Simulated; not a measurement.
A self-consistent single point of PdPtAu (P3m1, 3 atoms in the cell) with the unnamed code.

Method: LDA (PW92) with spin-orbit coupling, PAW files made with PBE (plane waves; the unnamed code).

```xyz
3
Lattice="2.8495 0.0000 0.0000 -1.4248 2.4678 0.0000 0.0000 0.0000 6.9864" Properties=species:S:1:pos:R:3 pbc="T T T"
Pd     0.0000     0.0000     2.3611
Pt     1.4248     0.8226     4.6047
Au     0.0000     1.6452     0.0206
```

Reference input (self-consistent single point, DFT, LDA (PW92), plane waves, PAW files made with PBE): basis.ecutwfc = 420 eV; kpoints.mp_grid.grid = 16 16 6; hamiltonian.xc = lda; hamiltonian.pseudopotentials = {kind: paw} (the program's default PAW files); scf.occupations.method = gaussian; scf.occupations.width = 0.136 eV. This run's input differs from it in these lines:

Unnamed-code input:
```diff
@@ -18,3 +18,6 @@
     paw: { folder: ./paw }
-    kind: paw
+    kind: paw_fr
+magnetization:
+  noncollinear: true
+  spin_orbit: true
 scf:
```

The program printed (abridged):

```
SCF iter   1: F=—  HF=-32034.177741 eV  |F-HF|=—  |Δ(HF+E_count)|=         —  Δρ=1.89e-1  dr2=5.78e1  dr2_m=0.00e0 (ungated)  ethr=3.10e-3  |M|=0.00e0 ∫|m|=0.00e0 μB  |m|>n=0.0e0 m-floor=0.0e0 τ_xc=0.0e0  β_m=0.30  ⟨swp⟩=7.4  Hψ=48914  notcnv=0  defer=163
all-band conjugate gradients solve this SCF's bands
preconditioner: auto → Kerker (q_TF=auto, 2.780 Å⁻¹)
spin=Noncollinear: Kerker preconditioning applied to the charge; magnetization (m_x, m_y, m_z) channels mix plain (no charge-response kernel on spin).
   [... lines left out ...]
SCF iter  11: F=—  HF=-32028.598221 eV  |F-HF|=—  |Δ(HF+E_count)|=   6.71e-8  Δρ=1.33e-5  dr2=2.05e-7  dr2_m=0.00e0 (ungated)  ethr=2.05e-9  |M|=0.00e0 ∫|m|=0.00e0 μB  |m|>n=0.0e0 m-floor=0.0e0 τ_xc=0.0e0  β_m=0.93  ⟨swp⟩=2.1  Hψ=13222  notcnv=0  defer=726
SCF iter  12: F=-32028.598221 eV  HF=-32028.598221 eV  |F-HF|=2.20e-8  |Δ(HF+E_count)|=   1.27e-8  Δρ=4.42e-6  dr2=2.33e-8  dr2_m=0.00e0 (ungated)  ethr=1.82e-10  |M|=0.00e0 ∫|m|=0.00e0 μB  |m|>n=0.0e0 m-floor=0.0e0 τ_xc=0.0e0  ⟨swp⟩=10.4  Hψ=37785  notcnv=0
SCF 1 converged in 12 iterations: F = -32028.598221 eV  dr2 = 2.33e-8
Magnetization: |M| = 0.0000 μB,  M = (+0.0000, +0.0000, +0.0000) μB
Absolute magnetization: 0.0000 μB (∫|m|)
  site 0: m = (+0.0000, +0.0000, +0.0000) μB, |m| = 0.0000 μB  (R = 1.15 Å)
  site 1: m = (+0.0000, +0.0000, +0.0000) μB, |m| = 0.0000 μB  (R = 1.15 Å)
  site 2: m = (+0.0000, +0.0000, +0.0000) μB, |m| = 0.0000 μB  (R = 1.18 Å)
Free energy (F): -32028.598221 eV
Internal energy: -32028.560746 eV  (E = F + TS)
E sigma→0 (E₀):  -32028.579484 eV
Entropy (-TS):   -0.037475 eV (-12.492 meV/atom)
Fermi energy:    19.390525 eV
--- Forces (eV/Å), atoms counted from 1 ---
  atom   1  Pd     0.00000000    -0.00000000    -0.03847601
  atom   2  Pt    -0.00000000    -0.00000000     0.07318964
  atom   3  Au     0.00000000     0.00000000    -0.03479406
--- Stress (GPa, compression-positive) ---
      -16.059111       0.000000       0.000000
        0.000000     -16.059111       0.000000
        0.000000       0.000000     -15.151694
  P = ⅓ Tr σ = -15.7566 GPa (-157.566 kbar)
  The stress holds the Pulay correction. Without it, at fixed plane waves, as pw.x and ABINIT print it: P = -15.9730 GPa
```

The run converged in 12 iterations. Against the reference run the pressure goes from -15.41 to -15.76 GPa and the largest force goes from 0.059 to 0.073 eV/Å.

The starting cell comes from a database of computed structures (which also holds hypothetical and non-ambient phases and stackings), without a prior relaxation at this level. With a pressure of about -16 GPa the cell is away from its equilibrium volume at this level. The unnamed code's pressure includes its estimate of the finite-basis (Pulay) stress.

Cost on one core of a shared machine: roughly 70 s.
